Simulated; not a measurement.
Strongest site found for several adsorbates on fcc Ni, ferromagnetic (111).

All values below come from PBE (plane waves to 420 eV, PAW).

Counted are starts at which the adsorbate stayed whole and on top. Thin slabs; no dispersion, zero-point or thermal terms; negative values mean binding.

| adsorbate, area an adsorbate | reference | bonded to | E_ads (eV) | shortest bond to the host (Å) |
|---|---|---|---|---|
| Cl, 5 Å² | ½ Cl2(g) | Ni | [?] | 2.27 |
| N, 5 Å² | ½ N2(g) | 3 Ni | 1.45 | 1.81 |
| C, 11 Å² | an atom of graphite | 3 Ni | 1.69 | 1.74 |
| H, 21 Å² | ½ H2(g) | 3 Ni | -0.56 | 1.70 |
| N, 21 Å² | ½ N2(g) | 3 Ni | -0.10 | 1.75 |
| N, 11 Å² | ½ N2(g) | 3 Ni | 0.46 | [?] |
| O, 5 Å² | ½ O2(g) | 3 Ni | [?] | 1.81 |
| O, 11 Å² | ½ O2(g) | 3 Ni | -1.86 | 1.80 |
| Cl, 21 Å² | ½ Cl2(g) | 3 Ni | -2.04 | [?] |

Problem. Fill in the missing entries.

Solution. 
- Cl, 5 Å², E_ads (eV): 0.68
- N, 11 Å², shortest bond to the host (Å): 1.73
- O, 5 Å², E_ads (eV): -0.85
- Cl, 21 Å², shortest bond to the host (Å): 2.29
